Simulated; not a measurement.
# Alloy series in Bi2Te3

Base system: Bi2Te3 in the Bi2Te3 type structure (space group R-3m, No. 166; a = 4.3871 Å, c = 30.2858 Å (hexagonal axes)).

The other end (x = 1) is Bi₂Se₃ (space group R-3m, No. 166): 28.21 Å³/atom, gap 0.16 eV.

Se replaces a fraction x of Te; each row is one arrangement (x, atoms in the cell, starting space group or random), fully relaxed.

Method: DFT with PBE-D3(BJ), PAW potentials and a 420 eV plane-wave cutoff, spin-orbit coupling left out.

Candidates:
(a) x(Se) = 0.5, 10 atoms, P2/m
(b) x(Se) = 0.333, 10 atoms, Pm
(c) x(Se) = 0.333, 5 atoms, R3m

Base values:

* **Volume per atom**: 33.65 Å³

**Question.** Order them by volume per atom, highest first.

**Answer.** (b) x(Se) = 0.333, 10 atoms, Pm (31.81 Å³), (c) x(Se) = 0.333, 5 atoms, R3m (31.67 Å³), (a) x(Se) = 0.5, 10 atoms, P2/m (30.93 Å³)

Each cell is one ordered arrangement of few atoms, which overstates ordering effects compared with a random alloy. Spin-orbit coupling, missing from the scalar runs, can matter with Bi and Te. Stability against distortions was not tested. A zero or small gap of Bi4Te3Se3, Bi2Te3, Bi2Se3 and Bi2Te2Se can be the functional's error rather than a property of the material.
